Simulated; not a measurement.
bixbyite In2O3: the defect In_O

All values below come from PBE, PAW (plane waves to 420 eV). Cell: 80 sites, 1×1×1 repeats of a cell of 80 atoms; final energies on a 2×2×2 Γ-centred mesh. Site at the start: the O site. Charged cells carry a point-charge image correction with potential alignment at far atoms. Dielectric constants: PBE linear response of the host. Host gap at this level: 0.94 eV. A cell of this size leaves errors of a few tenths of an eV. The semilocal functional narrows the gap, so deep levels can fall outside it. Spin–orbit coupling is left out, which matters little for band edges of O 2p and In 5s character. Each state is the lowest found from its start.

Formation energies E_f are given with the Fermi level at the valence-band maximum. Chemical conditions: In-rich (Δμ(In) = 0.00 eV, Δμ(O) = -2.59 eV; only phases computed here count, gases as isolated molecules at 0 K); O-rich (Δμ(In) = -3.89 eV, Δμ(O) = 0.00 eV; only phases computed here count, gases as isolated molecules at 0 K). Reference phases: In: tetragonal indium, O: O2 molecule in a box.

In at least one state atoms left their starting sites on relaxation (a large move, or an atom on the emptied site), so the name describes the start.

Charges with a result: +4, +3, +2, +1, 0. Others weren't obtained, and one of them could lie lower, also by skipping a charge.

| charge | moment (μB) | point group | largest move off a lattice site (Å) | image correction with alignment (eV) | E_f, In-rich (eV) | E_f, O-rich (eV) |
|---|---|---|---|---|---|---|
| +4† | fractional | – | 1.36 | 3.09 | – | – |
| +3 | not spin-polarised | C1 | 1.24 | 1.91 | -1.36 | 5.12 |
| +2* | quenched | C1 | 1.23 | – | – | – |
| +1* | not spin-polarised | C1 | 1.25 | – | – | – |
| 0* | quenched | C1 | 1.25 | – | – | – |

* At this level the carrier isn't localised at the defect: at charge +2 electrons occupy the conduction band; at charge +1 electrons occupy the conduction band; at charge 0 electrons occupy the conduction band. Such a state is shallow or no state of the defect, and this cell gives it no level.

† Not settled in this cell, so no level is given: charge +4: fractional moment, level within 0.1 eV of a band edge or past it, an image correction of 3.1 eV.

Point groups are those of the whole cell at tolerances of 0.03 and 0.1 Å ("near" where only the looser one holds); none is given for unsettled states.

Starting moments that weren't kept: charge +2 began with 1 μB and ended with 0.0; charge 0 began with 1 μB and ended with 0.0.

Flagged in the runs: a doubtful potential alignment, a host whose relaxation on this sampling wasn't shown to rest, host ions not shown at rest.

All states together cost around 5 core-hours (rough).
